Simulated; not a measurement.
```yaml
crystal:
  lattice:
    - [0.00000, 2.97477, 2.97477]
    - [2.97477, 0.00000, 2.97477]
    - [2.97477, 2.97477, 0.00000]
  atoms:
    - { symbol: Se, position: [0.00000, 0.00000, 0.00000] }
    - { symbol: Sn, position: [0.50000, 0.50000, 0.50000] }
```

No spin polarisation.

The values are results of PBEsol, PAW, 420 eV (scalar-relativistic without spin-orbit coupling), not measurements. Settings: 10×10×10 k-points, 0.05 eV Fermi–Dirac smearing.

Question: What width of the top valence band does the calculation give?

Answer: 3.89 eV.

Question: Estimate the space group.

Answer: Fm-3m (No. 225).

Swap products start from the parent's structure and symmetry; they can be hypothetical, and stability was not tested.
